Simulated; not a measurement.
Functionals compared on H on the 1x1 (0001) surface of hexagonal WC (cut with top plane W), one in a 2x2 cell, started at the site 'bridge W-W (span 2.9 Å)', in the program (plane waves, PAW). The structure was relaxed with PBE; the other rows are single points on it, each with its references at the same level. Cutoff 420 eV (500 eV for r2SCAN).

Host crystal: hexagonal WC, a metal or without a clear band gap (PBE).

Slab: 29 atoms, 8.4 Å thick at the start under the adsorbate (thin: gaps and levels are the slab's own); k 6x6x1, smearing 0.1 eV, dipole-corrected; 12 atoms held, the rest relaxed; symmetry of the start imposed; no spin, no spin-orbit, no U, no dispersion correction. At the end it is bonded to 3 W. In PBE it is, or lies within 0.03 eV of, the lowest of the starts that converged. These notes are the PBE run's. Adsorption energies are against ½ H2(g). A negative adsorption energy means that the adsorbate is more stable on the surface than in its reference.

| functional | adsorption energy (eV) | work function of the top face (eV) | change of the work function (eV) | rough cost of the single point |
|---|---|---|---|---|
| PBE | -0.89 | 4.55 | -0.35 | – |
| RPBE | ? | ? | ? | very roughly 2.6 core-minutes |
| r2SCAN | -0.99 | 4.61 | -0.46 | around 4 core-minutes (rough) |

Question: Complete the blanks.

Answer: 
- RPBE, adsorption energy (eV): -0.74
- RPBE, work function of the top face (eV): 4.42
- RPBE, change of the work function (eV): -0.36

The program is a quantum-chemistry and plane-wave code.
